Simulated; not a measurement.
A structure of fcc Cu (1 1 1) on diamond (1 1 1) (film strained to the substrate, started from cuts of the bulks and a machine-learned relaxation) off equilibrium:

```
CELL_PARAMETERS angstrom
      2.52547     0.00000     0.03035
      1.26273     2.18712     0.02032
      0.62291    -0.85115    25.21267
ATOMIC_POSITIONS crystal
  C  0.94313 0.17976 0.05771
  C  0.61981 0.83939 0.03980
  C  0.23107 0.54466 0.14006
  C  0.90873 0.20379 0.11987
  C  0.52126 0.90805 0.22202
  C  0.19878 0.56724 0.20153
  C  0.81320 0.27130 0.30386
  C  0.49049 0.93047 0.28339
  C  0.10466 0.63537 0.38575
  C  0.78242 0.29464 0.36526
  C  0.39427 0.99844 0.46746
  C  0.07174 0.65771 0.44723
  C  0.68350 0.35870 0.54750
  C  0.35998 0.01931 0.52961
  Cu 0.61703 0.35011 0.62592
  Cu 0.89991 0.69629 0.70950
  Cu 0.15702 0.04800 0.79373
  Cu 0.40776 0.41243 0.87803
  Cu 0.68535 0.78419 0.96141
```

Calculation: PBE (plane waves to 420 eV, PAW). Scalar-relativistic, without spin–orbit coupling; the runs are not spin-polarised. Its k-point mesh 14×14×1, Fermi–Dirac width 0.05 eV.

Question: What forces act on the atoms (eV/Å, in the order given), and what is the pressure?

Answer: 
```json
[
 {"atom": "C1", "Fx": "0.005", "Fy": "-0.021", "Fz": "-0.016"},
 {"atom": "C2", "Fx": "0.008", "Fy": "0.036", "Fz": "0.227"},
 {"atom": "C3", "Fx": "0.021", "Fy": "-0.012", "Fz": "-0.004"},
 {"atom": "C4", "Fx": "0.004", "Fy": "-0.002", "Fz": "0.386"},
 {"atom": "C5", "Fx": "0.034", "Fy": "0.001", "Fz": "-0.071"},
 {"atom": "C6", "Fx": "-0.001", "Fy": "-0.002", "Fz": "0.110"},
 {"atom": "C7", "Fx": "0.019", "Fy": "0.010", "Fz": "-0.019"},
 {"atom": "C8", "Fx": "-0.013", "Fy": "0.004", "Fz": "0.033"},
 {"atom": "C9", "Fx": "0.009", "Fy": "0.001", "Fz": "-0.108"},
 {"atom": "C10", "Fx": "-0.064", "Fy": "-0.019", "Fz": "0.066"},
 {"atom": "C11", "Fx": "-0.029", "Fy": "-0.022", "Fz": "-0.424"},
 {"atom": "C12", "Fx": "-0.001", "Fy": "0.001", "Fz": "0.027"},
 {"atom": "C13", "Fx": "0.020", "Fy": "0.027", "Fz": "-0.183"},
 {"atom": "C14", "Fx": "-0.012", "Fy": "-0.010", "Fz": "0.005"},
 {"atom": "Cu15", "Fx": "-0.027", "Fy": "-0.023", "Fz": "0.513"},
 {"atom": "Cu16", "Fx": "-0.049", "Fy": "0.000", "Fz": "0.130"},
 {"atom": "Cu17", "Fx": "0.005", "Fy": "0.019", "Fz": "0.006"},
 {"atom": "Cu18", "Fx": "0.056", "Fy": "0.019", "Fz": "-0.154"},
 {"atom": "Cu19", "Fx": "0.014", "Fy": "-0.007", "Fz": "-0.527"}
]
```

Pressure: 3.43 GPa.
